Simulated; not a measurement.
Cl on several surfaces, relaxed from the starting site that gives the strongest binding in PBE, against ½ Cl2(g): adsorption energy (eV) by functional, in the program (plane waves, PAW). All structures are PBE's; the other columns are single points with references at the same level. No spin-orbit coupling, Hubbard U or dispersion. The rows are a random draw from the class, without slabs that broke up and higher cuts of a face. The sites named are those where Cl started, and it can slide off a bridge as it relaxes: on TiC it ended on top of an atom, on WC at a threefold site.

Host crystals: rock-salt TiC, a metal or without a clear band gap; hexagonal WC, a metal or without a clear band gap (PBE).

```
system                                                                         PBE (eV)  r2SCAN (eV)
-----------------------------------------------------------------------------  --------  -----------
bcc W (110), hollow W-W-W, 29 Å² an adsorbate                                     -2.62        -2.92
fcc Cu (100), hollow Cu-Cu-Cu-Cu over Cu at depth 1.8 Å, 26 Å² an adsorbate       -1.96            ?
fcc Au (111), hollow Au-Au-Au over Au at depth 4.8 Å, 30 Å² an adsorbate          -0.89        -1.18
fcc Cu (111), hollow Cu-Cu-Cu over Cu at depth 4.1 Å, 23 Å² an adsorbate          -1.74        -2.14
hexagonal WC (0001) (cut with W on top), bridge W-W, 30 Å² an adsorbate           -2.83        -3.20
fcc Pt (111), bridge Pt-Pt, 27 Å² an adsorbate                                    -1.08        -1.38
rock-salt TiC (100) (cut with C + Ti on top), bridge C-Ti, 38 Å² an adsorbate     -0.90        -1.14
fcc Pd (111), bridge Pd-Pd, 27 Å² an adsorbate                                    -1.65        -2.05
```

### Question
Fit a straight line y = a·x + b by least squares to the 7 complete rows (x: PBE (eV); y: r2SCAN (eV)).

### Answer
the means are x̄ = -1.6729 and ȳ = -2.0014; Σ(x − x̄)² = 3.8027 and Σ(x − x̄)(y − ȳ) = 3.9424, so a = 1.037 and b = ȳ − a·x̄ = -0.267. The largest residual is 0.072.

### Question
What does the line predict for the withheld row, fcc Cu (100), hollow Cu-Cu-Cu-Cu over Cu at depth 1.8 Å, 26 Å² an adsorbate, and what did the calculation give?

### Answer
the line gives -2.30; the calculation gave -2.38, a miss of -0.08, of the size of the fitted rows' scatter and rounding.

The program is a code for electronic structure.
